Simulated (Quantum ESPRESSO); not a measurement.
```yaml
crystal:
  lattice:
    - [2.04566, 1.18107, 7.76154]
    - [-2.04566, 1.18107, 7.76154]
    - [0.00000, -2.36213, 7.76154]
  atoms:
    - { symbol: Lu, position: [0.00644, 0.00644, 0.00644] }
    - { symbol: Tl, position: [0.50000, 0.50000, 0.50000] }
    - { symbol: Se, position: [0.73314, 0.73314, 0.73314] }
    - { symbol: Se, position: [0.26686, 0.26686, 0.26686] }
```

Method: LDA (PZ), PSlibrary ultrasoft (LDA) pseudopotentials (plane waves; Quantum ESPRESSO).

The set-up and first iterations of a Quantum ESPRESSO log for LuTlSe2 (R3m, 4 atoms in the cell):

```
     file Lu.pz-spdn-rrkjus_psl.1.0.0.UPF: wavefunction(s)  5P renormalized
     file Tl.pz-dn-rrkjus_psl.1.0.0.UPF: wavefunction(s)  6S 5D renormalized
     Message from routine setup:
     using ibrav=0 with symmetry is DISCOURAGED, use correct ibrav instead
     G-vector sticks info
     --------------------
     sticks:   dense  smooth     PW     G-vecs:    dense   smooth      PW
     Sum        3651    1835    541               102633    36295    5867

     bravais-lattice index     =            0
     lattice parameter (alat)  =      15.3314  a.u.
     unit-cell volume          =     759.2829 (a.u.)^3
     number of atoms/cell      =            4
     number of atomic types    =            3
     number of electrons       =        36.00
     number of Kohn-Sham states=           22
     kinetic-energy cutoff     =      50.0000  Ry
     charge density cutoff     =     400.0000  Ry
     scf convergence threshold =      1.0E-11
   [... lines left out ...]
     Lu               11.00   174.96680     Lu( 1.00)
     Tl               13.00   204.38000     Tl( 1.00)
     Se                6.00    78.97100     Se( 1.00)

      6 Sym. Ops. (no inversion) found

   Cartesian axes

     site n.     atom                  positions (alat units)
         1        Lu     tau(   1) = (   0.0000000   0.0000000   0.0184887  )
         2        Tl     tau(   2) = (   0.0000000   0.0000000   1.4350148  )
         3        Se     tau(   3) = (   0.0000000   0.0000000   2.1041249  )
         4        Se     tau(   4) = (   0.0000000   0.0000000   0.7659047  )

     number of k points=     6
                       cart. coord. in units 2pi/alat
        k(    1) = (   0.0000000   0.0000000   0.0000000), wk =   0.0740741
        k(    2) = (   0.0000000  -0.7632494   0.1161428), wk =   0.4444444
        k(    3) = (  -0.6609934  -0.3816247   0.2322856), wk =   0.4444444
        k(    4) = (  -0.6609934   1.1448741   0.0000000), wk =   0.4444444
        k(    5) = (   0.0000000   0.0000000   0.3484285), wk =   0.1481481
        k(    6) = (   0.0000000   1.5264988   0.1161428), wk =   0.4444444

     Dense  grid:   102633 G-vectors     FFT dimensions: ( 100, 100, 100)

     Smooth grid:    36295 G-vectors     FFT dimensions: (  72,  72,  72)

     Initial potential from superposition of free atoms

     starting charge      35.9824, renormalised to      36.0000
     Self-consistent Calculation

     iteration #  1     ecut=    50.00 Ry     beta= 0.70

     Threshold (ethr) on eigenvalues was too large:
     Diagonalizing with lowered threshold

     total energy              =    -283.72730003 Ry
     estimated scf accuracy    <       0.26729112 Ry

     iteration #  2     ecut=    50.00 Ry     beta= 0.70

     total energy              =    -283.69728005 Ry
     estimated scf accuracy    <       0.61034629 Ry

     iteration #  3     ecut=    50.00 Ry     beta= 0.70

     total energy              =    -283.84082598 Ry
     estimated scf accuracy    <       0.05773697 Ry
```

The run is a relaxation of the atoms in a fixed cell, with a force threshold of 3.9e-05 Ry/bohr. How does it end?

The relaxation ended unconverged. BFGS gave up after 11 SCF cycles with a largest force component of 5.1e-05 Ry/bohr, just above the threshold of 3.9e-05 Ry/bohr. The last geometry is thus nearly relaxed but misses the force criterion that was set, though the log still prints a "Final energy" and "JOB DONE". Warnings to mind: WARNING: bfgs curvature condition failed, Theta= 0.987; WARNING: bfgs curvature condition failed, Theta= 0.810. The log goes on:

```
   [... 9 blocks of this kind left out ...]

     iteration # 13     ecut=    50.00 Ry     beta= 0.70

     total energy              =    -283.84750063 Ry
     estimated scf accuracy    <          2.9E-11 Ry

     iteration # 14     ecut=    50.00 Ry     beta= 0.70
     End of self-consistent calculation

     highest occupied, lowest unoccupied level (ev):     6.8817    8.4640

!    total energy              =    -283.84750063 Ry
     estimated scf accuracy    <          6.6E-13 Ry

     convergence has been achieved in  14 iterations

     Forces acting on atoms (cartesian axes, Ry/au):

     atom    1 type  1   force =     0.00000000    0.00000000   -0.05042912
     atom    2 type  2   force =     0.00000000   -0.00000000    0.01577515
     atom    3 type  3   force =     0.00000000    0.00000000    0.00866826
     atom    4 type  3   force =     0.00000000    0.00000000    0.02598571

     Total force =     0.059518     Total SCF correction =     0.000003

     BFGS Geometry Optimization
     Energy error            =      3.5E-03 Ry
     Gradient error          =      5.0E-02 Ry/Bohr

     number of scf cycles    =   1
     number of bfgs steps    =   0

     energy             new  =    -283.8475006327 Ry

   [... lines left out ...]
     highest occupied, lowest unoccupied level (ev):     6.8778    8.4972
!    total energy              =    -283.85538413 Ry
     Total force =     0.000063     Total SCF correction =     0.000000
   [... lines left out ...]

     End of BFGS Geometry Optimization

     Final energy             =    -283.8553841329 Ry

     File ./tmp/pwscf.bfgs deleted, as requested
Begin final coordinates

ATOMIC_POSITIONS (bohr)
Lu               0.0000000000        0.0000000000        0.0710384614
Tl               0.0000000000        0.0000000000       22.0676095163
Se               0.0000000000        0.0000000000       32.2612845101
Se               0.0000000000        0.0000000000       11.8858405221
End final coordinates

   JOB DONE.
```

The starting cell comes from a database of computed structures (which also holds hypothetical and non-ambient phases and stackings), without a prior relaxation at this level. Its lattice was rescaled by up to half a per cent. For this run, on top of that: one atom moved by 0.15 angstrom. Spin-orbit coupling is off.

The run was DFT, LDA (PZ), plane waves, PSlibrary ultrasoft (LDA) pseudopotentials. Main settings of its input:

- ecutwfc: 50 Ry
- ecutrho: 400 Ry
- occupations: fixed
- K_POINTS: automatic 3 3 3 0 0 0
- forc_conv_thr: 3.9e-05 Ry/bohr
- nbnd: 22
- conv_thr: 1e-11 Ry
